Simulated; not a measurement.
Charge-transition levels above the valence-band maximum in wurtzite AlN (eV), each at one geometry relaxed with PBE and evaluated with PBE, r2SCAN. Host gaps: PBE 4.03 eV, r2SCAN 4.67 eV. Set-up: 192-site cell; 2×2×1 shifted k-points; charged states image-corrected; energies good to tenths of an eV; flagged in the runs: for some of the defects a host whose relaxation on this sampling wasn't shown to rest. The rows are drawn at random from this host's settled ones; left out are rows whose spin state changes with the functional and levels within 0.3 eV of a band edge at the highest level.

```
defect                                                                                                        x: PBE (eV)  y: r2SCAN (eV)
------------------------------------------------------------------------------------------------------------  -----------  --------------
N vacancy (broken-bond start) [the N site; a neighbour pushed 0.95 Å away from the vacancy, along c] (+2/+1)         0.19            0.54
C on the N site (0/−1)                                                                                               0.92            1.20
Al vacancy + O on the N site [started at the Al site; N 1.91 Å away, along c] (0/−1)                                 1.13            1.50
Al vacancy + O on the N site [started at the Al site; N 1.91 Å away, along c] (−1/−2)                                1.76            1.93
N vacancy (broken-bond start) [the N site; a neighbour pushed 0.95 Å away from the vacancy, along c] (+1/0)          3.28            3.59
Al vacancy + O on the N site [started at the Al site; N 1.91 Å away, along c] (+1/0)                                 0.13               ?
```

### Question
Fit a straight line to the 5 complete rows and predict the last.

### Answer
Means: x = 1.456, y = 1.752; Sxx = 5.4157, Sxy = 5.3190. Slope 5.3190 / 5.4157 = 0.98, intercept 1.752 − 0.98 × 1.456 = 0.33 eV; the rows scatter by 0.09 eV about the line, and R² = 1.00. Prediction: 0.33 + 0.98 × 0.13 = 0.46 eV. The calculation gave 0.60 eV, 0.14 eV above the line, within twice its scatter.
